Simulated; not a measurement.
# Effective masses and thermopower of SiO2 under load (space group Fd-3m)

Here is the system:

```xyz
6
Lattice="0.0000 3.7320 3.7320 3.7320 0.0000 3.7320 3.7320 3.7320 0.0000" Properties=species:S:1:pos:R:3 pbc="T T T"
Si     1.8660     1.8660     1.8660
Si     0.0000     0.0000     0.0000
O      2.7990     2.7990     0.9330
O      2.7990     0.9330     2.7990
O      0.9330     0.9330     0.9330
O      0.9330     2.7990     2.7990
```

Calculation: PBEsol with spin-orbit coupling, rigid bands (plane waves, PAW). Condition of this run: hydrostatic pressure -2 GPa (the target of the relaxation). How the cell was made: cell and atoms relaxed with PBEsol, then loaded as said.

The band gap is 5.42 eV. The electron conductivity mass (300 K, dilute) is 0.59 mₑ and the hole conductivity mass (300 K, dilute) is 1.83 mₑ. The effective density of states N_c (300 K) comes out as 1.2e19 cm⁻³ and the effective density of states N_v (300 K) is 9.9e20 cm⁻³. The density-of-states mass, electrons is 0.60 mₑ. The density-of-states mass, holes is 11.6 mₑ, the Seebeck coefficient, n-type 1e19 cm⁻³, 300 K is -232 μV/K and the best n-type power factor at 300 K for τ = 10 fs (best axis; densities from 1e16 to 1e21 cm⁻³ tried, whether or not they can be reached) is 3.2 μW/(cm·K²) at 3e19 cm⁻³. The Seebeck coefficient, p-type 1e19 cm⁻³, 300 K is 562 μV/K.

Rigid bands; masses and Seebeck coefficients take one relaxation time τ for all states and one kind of carrier; polarons and phonon drag are left out.

SiO2 under load (space group Fd-3m) is not the form stable at room temperature and pressure; it is a metastable, high-pressure, high- or low-temperature or hypothetical form.
